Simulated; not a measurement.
# (AlSb)6/(GaSb)6 zinc blende (001) superlattice on AlSb +3.0%

A (001) superlattice of 6 double layers of AlSb and 6 of GaSb (both in the zinc blende type), in-plane lattice that of AlSb strained by +3 %; the cell holds Al6Sb12Ga6.

Calculation: PBE (plane waves to 420 eV, PAW). Scalar-relativistic, without spin–orbit coupling; with elements this heavy it can move edges by tenths of an eV. Its k-point mesh 7×7×1, Fermi–Dirac width 0.01 eV.

The period comes out as 36.22 Å, the in-plane lattice vector is 4.536 Å and the strain of bulk AlSb held on this lattice, in plane and along the normal comes out as +3.04 %, then -2.94 %. The strain of bulk GaSb held on this lattice, in plane and along the normal is +3.21 %, then -2.92 %. The PBE gap of the superlattice over the mesh and listed points off it comes out as under 0.05 eV, a closing that PBE's small gaps can cause.

```yaml
crystal:
  lattice:
    - [4.53565, 0.00000, 0.00000]
    - [0.00000, 4.53565, 0.00000]
    - [0.00000, 0.00000, 36.22236]
  atoms:
    - { symbol: Al, position: [0.00000, 0.00000, 0.00012] }
    - { symbol: Sb, position: [0.50000, 0.00000, 0.04185] }
    - { symbol: Al, position: [0.50000, 0.50000, 0.08354] }
    - { symbol: Sb, position: [0.00000, 0.50000, 0.12525] }
    - { symbol: Al, position: [0.00000, 0.00000, 0.16693] }
    - { symbol: Sb, position: [0.50000, 0.00000, 0.20862] }
    - { symbol: Al, position: [0.50000, 0.50000, 0.25032] }
    - { symbol: Sb, position: [0.00000, 0.50000, 0.29200] }
    - { symbol: Al, position: [0.00000, 0.00000, 0.33371] }
    - { symbol: Sb, position: [0.50000, 0.00000, 0.37540] }
    - { symbol: Al, position: [0.50000, 0.50000, 0.41712] }
    - { symbol: Sb, position: [0.00000, 0.50000, 0.45868] }
    - { symbol: Ga, position: [0.00000, 0.00000, 0.50046] }
    - { symbol: Sb, position: [0.50000, 0.00000, 0.54206] }
    - { symbol: Ga, position: [0.50000, 0.50000, 0.58369] }
    - { symbol: Sb, position: [0.00000, 0.50000, 0.62533] }
    - { symbol: Ga, position: [0.00000, 0.00000, 0.66698] }
    - { symbol: Sb, position: [0.50000, 0.00000, 0.70862] }
    - { symbol: Ga, position: [0.50000, 0.50000, 0.75027] }
    - { symbol: Sb, position: [0.00000, 0.50000, 0.79192] }
    - { symbol: Ga, position: [0.00000, 0.00000, 0.83356] }
    - { symbol: Sb, position: [0.50000, 0.00000, 0.87519] }
    - { symbol: Ga, position: [0.50000, 0.50000, 0.91678] }
    - { symbol: Sb, position: [0.00000, 0.50000, 0.95856] }
```
